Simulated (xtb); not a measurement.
xtb 6.7.1, GFN1-xTB: Ca(F)(acac) (CC1=CC(C)=[O]->[Ca]([F])[O]1), 16 atoms. The geometry is a generated start, not checked to be a minimum at this level.

- method = GFN1-xTB
- --acc = 1 (default)
- --etemp (K) = 300 (default)
- detailed input (--input) = none: ANC optimiser, Lindh (1995) Hessian, microcycle=20, maxdispl=1.0, hlow=0.01 (default)
- basis functions = 56
- valence electrons = 48

```xyz
16

Ca    -0.0038     2.5232     0.4258
F     -1.7858     2.0854     0.0301
C      0.4583    -0.1918    -2.5025
C      0.5543     0.3936    -1.1130
C      0.1760    -0.4159    -0.0376
C      0.1197    -0.0113     1.2991
C     -0.4152    -0.9990     2.3097
O      0.4782     1.1149     1.7380
O      0.9817     1.5775    -1.0213
H      0.7021    -1.2508    -2.5061
H     -0.5670    -0.0630    -2.8507
H      1.1240     0.3498    -3.1725
H     -0.1375    -1.4274    -0.2630
H     -1.5044    -0.9626     2.2702
H     -0.0893    -2.0111     2.0853
H     -0.0913    -0.7116     3.3084
```

The structure is relaxed from this start with --opt LEVEL for the levels crude, sloppy, loose, lax, normal, tight, vtight, extreme, once each. Up to the end of the extreme run atoms move by at most 1.7 Å along an axis.

Q: What is the loosest level that ends within 5 meV of the extreme run, and how many cycles does it take?

A: loose: 17 cycles against 66, ending 1.9 meV above.

```json
[
 {"level": "crude", "cycles": "4", "energy above the extreme run (meV)": "80", "gradient norm (eV/Å)": "0.25"},
 {"level": "sloppy", "cycles": "13", "energy above the extreme run (meV)": "7.6", "gradient norm (eV/Å)": "0.23"},
 {"level": "loose", "cycles": "17", "energy above the extreme run (meV)": "1.9", "gradient norm (eV/Å)": "0.12"},
 {"level": "lax", "cycles": "17", "energy above the extreme run (meV)": "1.9", "gradient norm (eV/Å)": "0.12"},
 {"level": "normal", "cycles": "19", "energy above the extreme run (meV)": "1.7", "gradient norm (eV/Å)": "0.040"},
 {"level": "tight", "cycles": "20", "energy above the extreme run (meV)": "1.7", "gradient norm (eV/Å)": "0.029"},
 {"level": "vtight", "cycles": "49", "energy above the extreme run (meV)": "0.093", "gradient norm (eV/Å)": "0.0018"},
 {"level": "extreme", "cycles": "66", "energy above the extreme run (meV)": "—", "gradient norm (eV/Å)": "0.0015"}
]
```
